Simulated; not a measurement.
**How the cohesive energy of Pt (model structure, started from the simple cubic type, Pm-3m, No. 221, 1 atoms in the cell) moves with the method**

No measured value is used here.

| level (code) | value (eV/atom) | cell (Å³/atom) |
|---|---|---|
| LDA | 6.58 | 16.96 |
| PBE | 5.08 | 18.07 |
| PBEsol | 5.87 | 17.31 |
| r²SCAN | 5.25 | 17.65 |

Density-functional levels without +SOC have no spin–orbit coupling, which shifts binding energies of heavy elements. LDA, PBE, PBEsol: the free atom was run with partly filled degenerate levels, so its electronic state is in doubt; under r²SCAN its levels are wholly filled or empty, so part of the difference from r²SCAN can come from the atom. Each level is taken at its own relaxed cell. Cutoffs differ between the levels. The program's density-functional and Hartree–Fock values are scalar-relativistic unless marked +SOC, with PAW data made under PBE.

A model structure was made by putting elements into a prototype or built by hand; it is no filed structure, need not be a known phase, and can be a saddle point held by its symmetry.

The program is a first-principles code.
